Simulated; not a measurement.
Take Te (space group P3_121, No. 152; a = 4.521 Å, c = 5.954 Å; made of chains) as the base. Axes: x lies along a and z along c of the hexagonal cell.

Level of theory: PBE/PAW, scalar-relativistic without spin-orbit coupling.

Base values:

The pressure is 0.00 GPa.

Modification: strain tensor (xx, yy, zz, yz, xz, xy) = (+0.49, +1.29, −0.98, −1.39, −0.66, −0.06) %; the atoms relax in the strained cell.

### Question
What does the calculation give for the energy relative to the base and pressure after the change?

### Answer
The energy rises by 3.9 meV/atom; the pressure (mean of the normal stresses, compression positive) goes from zero to 0.10 GPa.

Whether these cells are dynamically stable was not tested. No dispersion term is included, though the crystal is made of layers, chains or molecules, so its spacings can come out too wide.
